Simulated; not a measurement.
Step 3 of a relaxation of a melt-quenched model of amorphous silicon nitride (Si₃₀N₄₀). It is a model cell: composition and starting density were chosen by hand, and all elements were melted together.

```xyz
70
Lattice="9.2463 -0.0084 0.2409 -0.0084 8.8674 -0.0837 0.2409 -0.0837 9.3638" Properties=species:S:1:pos:R:3 pbc="T T T"
Si     6.2396     6.9297     2.7175
Si     4.8693     5.6149     8.3463
Si     8.7283     0.6906     8.7270
Si     6.2693     8.3863     7.7957
Si     8.7308     8.6708     2.0473
Si     2.5267     4.1096     8.8528
Si     4.4966     2.1075     0.2742
Si     9.0451     5.4691     1.5103
Si     1.7773     3.2030     5.1619
Si     8.9063     3.6888     8.4901
Si     6.2485     2.9518     4.0627
Si     0.7272     0.5395     4.7082
Si     8.8570     6.6710     4.3204
Si     3.9909     5.1633     4.0378
Si    -0.0136     3.6923     3.5059
Si     1.5146     7.6591     8.9517
Si     7.0734     4.9282     6.3673
Si     2.4932     5.8979     6.5626
Si     4.4547     8.2121     0.4046
Si     2.2060     1.4461     2.7118
Si     2.0258     1.8281     7.6801
Si     8.6825     6.6040     7.3781
Si     5.1145     6.9214     5.7282
Si     7.5568     2.6239     1.4460
Si     5.5937     4.5071     1.6589
Si     4.5814     0.5990     2.9502
Si     2.6311     7.5302     4.1698
Si     8.1922     2.4371     6.1735
Si     2.8539     6.0578     1.3275
Si     6.9164     0.1650     4.8075
N      8.2598     2.1627     7.8823
N      5.4103     6.3657     4.1522
N      2.7986     4.6072     5.3264
N      7.7449     2.9505     3.1411
N      3.6906     1.5427     1.7422
N      5.5263     7.1055     8.6683
N      5.3223     0.6073     8.8855
N      1.2348     0.4720     8.5152
N      2.7897     7.6089     0.4760
N      2.9894     6.2211     3.0400
N      5.2095     8.1371     1.9822
N      6.8377     5.6847     1.7508
N      9.2659     7.2762     1.0857
N      4.2671     5.1162     0.6936
N      9.1742     5.3596     3.2705
N      4.9889     3.9237     3.3074
N      5.5154     5.5282     6.6996
N      0.6558     0.6660     2.8323
N      8.0813     6.2461     5.7520
N      8.0035     0.9776     1.0363
N      3.3930     2.5678     8.6574
N      3.0868     0.2575     3.7439
N      1.1337     6.6573     7.4763
N      0.9521     7.6664     4.5731
N      7.9972     5.0167     7.8636
N      8.5909     3.8562     0.8195
N      1.5461     5.0508     0.8321
N      6.7489     3.3312     5.6975
N      7.6574     7.8758     3.4093
N      1.6297     2.9441     3.4042
N      6.0002     8.3664     6.0588
N      3.2803     5.3122     7.9165
N      9.3198     3.5753     5.4988
N      5.9254     2.9884     0.8731
N      7.9910     8.1508     7.9453
N      1.3000     3.4484     7.8053
N      5.8329     1.2391     3.9640
N      8.3347     0.9047     5.4075
N      3.3838     7.1269     5.7038
N      1.7829     1.5605     5.9006
```

All values below come from PBE, scalar-relativistic without spin-orbit coupling (plane waves to 420 eV, PAW). Sampling: the zone centre alone; Fermi-Dirac width 0.02 eV; no spin polarisation.

Question: Predict the force on each atom.

Answer: 
| atom | Fx | Fy | Fz |
|---|---|---|---|
| Si1 | -0.21 | -0.19 | 0.07 |
| Si2 | -0.07 | -0.10 | -0.11 |
| Si3 | 0.13 | -0.23 | -0.12 |
| Si4 | -0.14 | 0.05 | 0.00 |
| Si5 | 0.05 | 0.15 | -0.12 |
| Si6 | -0.34 | -0.23 | 0.16 |
| Si7 | -0.11 | 0.13 | 0.12 |
| Si8 | 0.12 | -0.04 | 0.11 |
| Si9 | 0.06 | -0.27 | 0.10 |
| Si10 | -0.18 | 0.03 | 0.00 |
| Si11 | -0.04 | -0.06 | -0.04 |
| Si12 | -0.02 | -0.08 | 0.05 |
| Si13 | -0.02 | -0.08 | -0.08 |
| Si14 | 0.11 | -0.08 | -0.04 |
| Si15 | -0.23 | 0.01 | -0.12 |
| Si16 | -0.04 | -0.17 | 0.23 |
| Si17 | -0.25 | -0.11 | -0.13 |
| Si18 | 0.03 | -0.04 | -0.14 |
| Si19 | 0.11 | -0.08 | -0.03 |
| Si20 | -0.04 | -0.14 | -0.11 |
| Si21 | -0.19 | -0.05 | 0.07 |
| Si22 | 0.19 | 0.14 | 0.00 |
| Si23 | 0.04 | -0.08 | -0.26 |
| Si24 | 0.01 | -0.11 | 0.05 |
| Si25 | -0.34 | -0.11 | 0.00 |
| Si26 | -0.06 | 0.10 | 0.10 |
| Si27 | 0.12 | 0.17 | -0.33 |
| Si28 | -0.05 | 0.07 | -0.29 |
| Si29 | 0.00 | -0.38 | 0.22 |
| Si30 | 0.01 | -0.06 | 0.01 |
| N31 | -0.01 | 0.00 | 0.19 |
| N32 | -0.02 | 0.14 | 0.29 |
| N33 | -0.13 | -0.04 | -0.02 |
| N34 | -0.07 | 0.09 | 0.09 |
| N35 | -0.05 | -0.04 | 0.10 |
| N36 | 0.00 | 0.20 | 0.06 |
| N37 | 0.04 | -0.19 | -0.07 |
| N38 | -0.03 | 0.05 | 0.00 |
| N39 | 0.04 | 0.26 | -0.06 |
| N40 | 0.06 | -0.02 | 0.19 |
| N41 | 0.06 | -0.08 | -0.18 |
| N42 | 0.00 | 0.12 | 0.10 |
| N43 | 0.08 | 0.21 | -0.15 |
| N44 | 0.02 | 0.03 | 0.13 |
| N45 | 0.05 | 0.08 | 0.08 |
| N46 | -0.09 | 0.11 | -0.13 |
| N47 | 0.28 | -0.02 | -0.02 |
| N48 | 0.06 | -0.13 | -0.10 |
| N49 | 0.03 | -0.01 | 0.09 |
| N50 | 0.07 | -0.01 | 0.11 |
| N51 | 0.07 | -0.05 | -0.01 |
| N52 | 0.04 | -0.17 | 0.11 |
| N53 | -0.06 | 0.03 | -0.17 |
| N54 | -0.14 | 0.02 | 0.11 |
| N55 | 0.06 | -0.01 | -0.18 |
| N56 | -0.06 | 0.00 | 0.12 |
| N57 | 0.20 | 0.26 | -0.25 |
| N58 | 0.19 | -0.02 | 0.06 |
| N59 | 0.07 | 0.17 | 0.26 |
| N60 | 0.11 | 0.09 | -0.01 |
| N61 | -0.10 | -0.09 | 0.02 |
| N62 | 0.29 | 0.20 | 0.14 |
| N63 | -0.05 | 0.00 | -0.11 |
| N64 | 0.11 | 0.07 | 0.00 |
| N65 | 0.07 | 0.08 | 0.05 |
| N66 | 0.15 | -0.05 | 0.00 |
| N67 | -0.02 | 0.14 | -0.02 |
| N68 | -0.01 | 0.06 | -0.08 |
| N69 | 0.00 | 0.07 | 0.08 |
| N70 | 0.07 | 0.28 | -0.16 |
(forces in eV/Å)
